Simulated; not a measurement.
## A computed series for MgTe: response to strain

The parent structure is MgTe in the wurtzite structure (space group P6_3mc, No. 186).

```
CELL_PARAMETERS angstrom
      4.56094     0.00000     0.00000
     -2.28047     3.94989     0.00000
      0.00000     0.00000     7.41296
ATOMIC_POSITIONS crystal
  Mg 0.66667 0.33333 0.00098
  Mg 0.33333 0.66667 0.50098
  Te 0.66667 0.33333 0.62422
  Te 0.33333 0.66667 0.12422
```

Cartesian axes are those of the cell as printed.

Strains are applied to the cell and any free atomic positions relax; under biaxial strain the out-of-plane vector relaxes too; under stress the whole cell relaxes.

All numbers come from plane-wave PAW DFT at the PBEsol level (unnamed code 420 eV), spin-orbit coupling left out.

Notes on the quantities. pressure: mean of the normal stresses, compression positive.

| change | band gap | electron mass | pressure | volume per atom |
|---|---|---|---|---|
| base | 2.39 eV | 0.15 mₑ along c, 0.17 mₑ across (at Γ) | -0.01 GPa | 33.39 Å³ |
| biaxial strain −2.92 %, plane normal [001], relaxed out of plane | 2.34 eV | 0.14 mₑ out of plane, 0.19 mₑ in plane (at Γ) | 1.21 GPa | 32.30 Å³ |
| biaxial strain +2.15 %, plane normal [001], relaxed out of plane | 2.14 eV | 0.16 mₑ out of plane, 0.17 mₑ in plane (at Γ) | -0.80 GPa | 34.12 Å³ |
| isotropic strain −5.47 % | 2.98 eV | – | 8.63 GPa | 28.20 Å³ |
| uniaxial stress, 3 GPa tension along x | 0.20 eV | 0.17 mₑ along x, 0.18 mₑ along y, 0.42 mₑ along z | – | 26.42 Å³ |

With Te present, leaving out spin-orbit coupling can change the band edges. Effective masses come from finite differences of ±0.01 Å⁻¹. Beyond what the load breaks, stability against distortions was not tested. Under uniaxial stress, 3 GPa tension along x atoms moved by over 0.3 Å, so the response is not a plain elastic one. Under uniaxial stress, 3 GPa tension along x the cell changed shape so far that it is another structure: rocksalt stretched along x (space group I4/mmm), with six neighbours per atom instead of four. Its gap, masses and volume are not those of strained wurtzite. A zero or small gap of MgTe under uniaxial stress, 3 GPa tension along x can be the functional's error rather than a property of the material.
